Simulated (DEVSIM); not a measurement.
**abrupt In0.49Ga0.51P n-p junction**

System: abrupt In0.49Ga0.51P n-p junction, at 350 K.

```
layer (left to right)       material  thickness (μm)  Nd (cm⁻³)  Na (cm⁻³)  τn (s)  τp (s)
---------------------  -------------  --------------  ---------  ---------  ------  ------
1                      In0.49Ga0.51P           0.250     1.5e15          -    1e-9    1e-9
2                      In0.49Ga0.51P             140          -     2.2e17    1e-9    1e-9
```

Left contact: ohmic. Right contact: ohmic. Voltage is applied to the left contact. Recombination: SRH at mid-gap. Mobility is μmin + (μ − μmin)/(1 + (N/Nref)^α).

The device is made up for the run: typed textbook-type constants, with dimensions and the other settings drawn at random. Values at 300 K; Nc and Nv go as T^1.5, mobilities as T to minus their exponent, the gap by Varshni's rule with the affinity fixed.

```
parameter         In0.49Ga0.51P
----------------  -------------
gap (eV)                   1.89
affinity (eV)                 4
permittivity               11.8
Nc (cm⁻³)                  9e17
Nv (cm⁻³)                1.3e19
μn (cm²/Vs)                1500
μp (cm²/Vs)                  80
μn,min                      400
μp,min                       15
Nref,n                     2e16
Nref,p                   1.5e17
αn                          0.7
αp                          0.8
T exponent of μn           1.66
T exponent of μp              2
Varshni α (eV/K)         0.0005
Varshni β (K)               250
```

Simulated with DEVSIM: 1D drift-diffusion, Boltzmann statistics, complete ionisation; no tunnelling, impact ionisation, image-force lowering or self-heating.

```json
{
  "potential_step_across_the_device_at_zero_bias": "1.540 V",
  "largest_field_in_the_device_at_zero_bias": "62000 V/cm",
  "Dark forward voltage at 1 A/cm²": "1.260 V"
}
```

Dark forward current:

(V (V), J (A/cm²)): (-0.05, -2.9e-11); (-0.25, -1.4e-9); (-0.40, -2.0e-8); (-0.60, -6.7e-7); (-0.75, -9.9e-6); (-0.95, -0.00049); (-1.10, -0.018); (-1.30, -2.1); (-1.45, -9.6); (-1.65, -23); (-1.80, -34); (-2.00, -50); (-2.15, -61); (-2.35, -77)
